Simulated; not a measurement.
Starting structure for a constructed model of the (0001) surface of hcp Ru, a layer of Fe in place of the second plane (bottom of the slab: a bare face, its two planes held).

```yaml
crystal:
  lattice:
    - [2.72140, 0.00000, 0.00000]
    - [-1.36070, 2.35680, 0.00000]
    - [0.00000, 0.00000, 27.00000]
  atoms:
    - { symbol: Ru, position: [0.66667, 0.33333, 0.30436] }
    - { symbol: Ru, position: [0.33333, 0.66667, 0.38386] }
    - { symbol: Ru, position: [0.66667, 0.33333, 0.46336] }
    - { symbol: Ru, position: [0.33333, 0.66667, 0.54286] }
    - { symbol: Fe, position: [0.66667, 0.33333, 0.61925] }
    - { symbol: Ru, position: [0.33333, 0.66667, 0.69564] }
```

The numbers are results of PBE (plane waves to 420 eV, PAW), not measurements.

Slab: 6 atoms, 10.6 Å thick at the start with caps and adatoms (thin: gaps and levels are the slab's own); k 16x16x1, smearing 0.1 eV, dipole-corrected; 2 atoms held, the rest relaxed; start symmetry kept, larger cells not searched; spin-polarised, no spin-orbit, no U. Held atoms (counted from 1): 1, 2.

**Question.** Which atoms move most when this structure relaxes, how far, and what energy is gained?

**Answer.** the energy falls by 0.059 eV. In PBE it is, or lies within 0.01 eV a 1x1 cell of, the lowest of the 2 structures of its composition computed so far; subsurface sites and larger cells were not tried. Moves over a fifth of the largest (Å, atoms counted from 1):

```
atom    Δx    Δy     Δz
----  ----  ----  -----
Ru6   0.00  0.00  -0.16
```

Path of the relaxation:

| step | E − E_final (eV) | largest force component (eV/Å) |
|---|---|---|
| 1 | 0.059 | 0.791 |
| 2 | 0.004 | 0.229 |
| 3 | 0.000 | 0.044 |
| 4 | 0.000 | 0.012 |
